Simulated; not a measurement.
```
CELL_PARAMETERS angstrom
      3.28228     0.00000     0.00000
     -1.64114     2.84254     0.00000
      0.00000     0.00000    27.78000
ATOMIC_POSITIONS crystal
  Se 0.66667 0.33333 0.32503
  Mo 0.33333 0.66667 0.38532
  Se 0.66667 0.33333 0.44550
  Se 0.00000 0.00000 0.55448
  Mo 0.66667 0.33333 0.61471
  Se 0.00000 0.00000 0.67496
```

Methods: PBE+D3(BJ) (plane waves to 420 eV, PAW); PBE (plane waves to 420 eV, PAW); r2SCAN (plane waves to 500 eV, PAW); PBE+D3(BJ) with spin-orbit coupling (plane waves to 420 eV, PAW); HSE06 (plane waves to 420 eV, PAW). Geometries and values that name no level are of the first. Values not marked SOC have no spin–orbit coupling; the runs are not spin-polarised; PBE gaps are too small against experiment. Its k-point mesh 12×12×1, Fermi–Dirac width 0.01 eV. HSE06 ran on meshes of its own (9×9×1); its edges and gaps are taken over the mesh and over extra points off it, mostly where PBE has its edges. A dipole correction is on.

Q: Name the layers and their stacking, and give its binding and gap.

A: 2 layers of MoSe2, started at parallel, shifted by (1/3,2/3) (MoSe2 trigonal-prismatic (1H); facing atoms over hollows or bridges).
The step of the vacuum level across the stack (top less bottom) comes out as -0.07 eV and the interaction energy of the frozen layers is -33.7 meV/Å². The interaction energy without the D3 term at this geometry is +6.6 meV/Å². The interaction energy at r2SCAN, without a dispersion term, at this geometry is -0.5 meV/Å² and the r2SCAN gap over the mesh and listed points off it is 1.28 eV. The spacing and interaction energy when relaxed at plain PBE (a flat surface, so the spacing is loose) is 4.4 Å and -0.6 meV/Å². The PBE gap over the mesh and listed points off it is 1.14 eV, indirect (lowest direct gap 1.48 eV). The valence and conduction edges under the vacuum level of the lower face comes out as 5.06 and 3.91 eV, the HSE06 gap at the same geometry is 1.68 eV and the PBE+SOC gap at the same geometry comes out as 1.14 eV.
